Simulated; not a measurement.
# SnS2: thickness series

The parent structure is SnS2 in the CdI2 type structure (space group P-3m1, No. 164; a = 3.626 Å, c = 5.573 Å; layered, stacked along the Cartesian z axis).

Free-standing slabs (3 atom(s) a layer) normal to the stacking axis with 15 Å of vacuum; in-plane cell relaxed.

Levels (PAW): PBEsol-D3(BJ) (420 eV, no spin-orbit coupling); r2SCAN (500 eV, no SOC); HSE06 (420 eV, no SOC).

Band gaps by level, all at the geometries relaxed with PBEsol-D3(BJ):

```
case      PBEsol-D3(BJ)   r2SCAN    HSE06
--------  -------------  -------  -------
base            0.96 eV  1.37 eV  1.90 eV
1 layer         1.52 eV  1.93 eV  2.43 eV
2 layers        1.44 eV  1.85 eV  2.38 eV
3 layers        1.31 eV  1.71 eV  2.23 eV
```

Single points use the geometry relaxed with PBEsol-D3(BJ). HSE06 was sampled on its mesh, a few special points and the semilocal edge points, so its gap is an upper bound. Stability against distortions was not tested.
